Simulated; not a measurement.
Starting structure for CH3 on the 1x1 (111) surface of fcc Pt, one in a 2x2 cell, started at the site 'bridge Pt-Pt (span 2.8 Å)'.

```xyz
20
Lattice="5.6144 0.0000 0.0000 -2.8072 4.8622 0.0000 0.0000 0.0000 26.0000" Properties=species:S:1:pos:R:3 pbc="T T T"
Pt     0.0000     1.6207     9.5649
Pt    -1.4036     4.0519     9.5649
Pt     2.8072     1.6207     9.5649
Pt     1.4036     4.0519     9.5649
Pt     1.4036     0.8104    11.8668
Pt     0.0000     3.2415    11.8668
Pt     4.2108     0.8104    11.8668
Pt     2.8072     3.2415    11.8668
Pt     0.0000     0.0000    14.1332
Pt    -1.4036     2.4311    14.1332
Pt     2.8072     0.0000    14.1332
Pt     1.4036     2.4311    14.1332
Pt     0.0000     1.6207    16.4351
Pt    -1.4036     4.0519    16.4351
Pt     2.8072     1.6207    16.4351
Pt     1.4036     4.0519    16.4351
C      0.7018     0.4052    18.0751
H      1.7318     0.4052    18.4451
H      0.1868     1.2972    18.4451
H      0.1868    -0.4868    18.4451
```

All values below come from PBE (plane waves to 420 eV, PAW).

Slab: 20 atoms, 6.9 Å thick at the start under the adsorbate (thin: gaps and levels are the slab's own); k 6x6x1, smearing 0.1 eV, dipole-corrected; 8 atoms held, the rest relaxed; no symmetry held; no spin, no spin-orbit, no U, no dispersion correction. Held atoms (counted from 1): 1, 2, 3, 4, 5, 6, 7, 8.

Q: Which atoms move most when this structure relaxes, how far, and what energy is gained?

A: the energy falls by 1.04 eV. At the end it is bonded to Pt. In PBE it is, or lies within 0.03 eV of, the lowest of the starts that converged. Moves over a fifth of the largest (Å, atoms counted from 1):

```tsv
atom	Δx	Δy	Δz
H18	0.72	-1.25	0.60
C17	0.71	-1.22	0.63
H19	0.73	-1.20	0.61
H20	0.68	-1.22	0.61
```

Path of the relaxation:

```tsv
step	E − E_final (eV)	largest force component (eV/Å)
1	1.036	1.107
3	0.656	0.541
5	0.396	0.908
7	0.167	0.389
8	0.102	0.235
10	0.024	0.105
12	0.002	0.160
14	0.000	0.002
```
